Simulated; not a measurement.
# Amorphous Ti₁₆Te₃₂

Preparation: random packing, a CHGNet melt and quench, and a DFT relaxation. The hot cell started wider than the set density and was brought back towards it in steps. It is the lowest in DFT energy of 3 quenches. It is a model cell: composition and starting density were chosen by hand, and all elements were melted together. The geometry includes D3(BJ) dispersion.

These are PBE-D3(BJ), scalar-relativistic without spin-orbit coupling, PAW (unnamed code default set, large-core Te) (plane waves to 420 eV) values and carry that method's errors. Geometry, pressure, stress and energy are those of the PBE run. Its sampling: a 2×2×2 Γ-centred mesh; Fermi-Dirac width 0.05 eV; no spin polarisation. The levels at the Fermi energy are partly filled. A closed spacing in one fast-quenched cell at PBE doesn't show the material to be a metal.

```json
{
 "number_of_atoms_in_the_cell": "48",
 "Density (volume relaxed, with D3(BJ))": "6.28 g/cm³",
 "volume_per_atom": "26.70 Å³",
 "Pressure on a 2×2×2 Γ-centred mesh": "0.13 GPa",
 "Largest force and stress component on that mesh (the relaxation ran on one k-point at (1/4, 1/4, 1/4))": "0.16 eV/Å and 0.2 GPa",
 "Energy relative to TiTe2 (P-3m1) (lowest mix at this level among the phases computed, not always the ambient ones)": "0.257 eV/atom",
 "Gap on a 2×2×2 Γ-centred mesh (PBE)": "within the smearing (under twice its width)"
}
```

Bonds are counted up to Ti-Ti 3.84 Å, Ti-Te 3.36 Å, Te-Te 3.31 Å.

* **Mean coordination of Ti**: 9.25 (1 with 7, 3 with 8, 6 with 9, 3 with 10, 3 with 11)
* **Mean coordination of Te**: 4.19 (11 with 3, 8 with 4, 9 with 5, 4 with 6)
* **Mean Ti-Te bond**: 2.814 Å (spread 0.125 Å, 104 counted)
* **Mean Ti-Ti bond**: 3.294 Å (spread 0.223 Å, 22 counted)

Its density started from a set value of 5.92 g/cm³. Cooling (nominally 66 K/ps over its main leg) ran many orders faster than in experiment, which tends to leave more defects and strain. Values belong to this one cell and scatter from quench to quench. Volume and shape were free in the relaxation. On a 2×2×2 Γ-centred mesh force components of up to 0.16 eV/Å stay, since the relaxation ran on one k-point at (1/4, 1/4, 1/4).
